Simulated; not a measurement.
A working input for Ru3Pt (Fm-3m, 4 atoms in the cell) (DFT, PBE, plane waves, default PAW files):

Input:
```yaml
crystal:
  lattice:
    - [0.000000, 3.217178, 3.217178]
    - [3.217178, 0.000000, 3.217178]
    - [3.217178, 3.217178, 0.000000]
  atoms:
    - { symbol: Pt, position: [0.000000, 0.000000, 0.000000] }
    - { symbol: Ru, position: [0.500000, 0.500000, 0.500000] }
    - { symbol: Ru, position: [0.250000, 0.250000, 0.250000] }
    - { symbol: Ru, position: [0.750000, 0.750000, 0.750000] }
basis:
  ecutwfc: 420.0
kpoints:
  mp_grid:
    grid: [7, 7, 7]
hamiltonian:
  xc: pbe
  pseudopotentials:
    kind: paw
scf:
  occupations:
    method: cold
    width: 0.136
output:
  forces: true
  eigenvalues: true
  stress: true
```

The run converged in 6 iterations: free energy E − TS (on the zero of these files) -30156.2039 eV; Fermi level (on the code's own zero) 18.88 eV; pressure -24.27 GPa. Each of these slips is then made, one at a time:

(1)
```diff
-    width: 0.136
+    width: 1.36
```

(2)
```diff
-    - { symbol: Pt, position: [0.000000, 0.000000, 0.000000] }
-    - { symbol: Ru, position: [0.500000, 0.500000, 0.500000] }
-    - { symbol: Ru, position: [0.250000, 0.250000, 0.250000] }
-    - { symbol: Ru, position: [0.750000, 0.750000, 0.750000] }
+    - { symbol: Pt, position_ang: [0.000000, 0.000000, 0.000000] }
+    - { symbol: Ru, position_ang: [0.500001, 0.500001, 0.500001] }
+    - { symbol: Ru, position_ang: [0.250000, 0.250000, 0.250000] }
+    - { symbol: Ru, position_ang: [0.750001, 0.750001, 0.750001] }
```

(3)
```diff
-    grid: [7, 7, 7]
+    grid: [1, 1, 1]
```

Q: What happens in each case?

A: 
(1) A smearing width that is far too large. The run converged in 6 iterations without an error; against the sound input the free energy goes down by 120 meV/atom and the pressure goes from -24.27 to -23.35 GPa.

(2) Fractional and Cartesian coordinates mixed up. The run ended without a result after 21 iterations.
```
refused after 21 iterations: one_centre_occupation = 9.55e0 (threshold 2.00e0); read on the Ru atom at site 1 (counted from 0), in its partial waves of l = 1. The loop had accepted its state. The figure is how many electrons the atom's PAW partial-wave expansion lays in one spin orbital inside its sphere. Of a state that the partial waves describe, [...]
```

(3) A single k-point for a small metallic cell. The run converged in 12 iterations without an error; against the sound input the free energy drops by 151 meV/atom and the pressure goes from -24.27 to -14.58 GPa.

The starting cell was generated: these elements placed on a structure prototype, without a prior relaxation; it need not be a known phase or ordering of this composition. Spin polarisation is off. In the base run, with a pressure of about -24 GPa the cell is away from its equilibrium volume at this level. The program's pressure includes its estimate of the finite-basis (Pulay) stress.

Left out of this page: 3 runs of the series outside the window shown, repeating another row's setting, or not comparable.
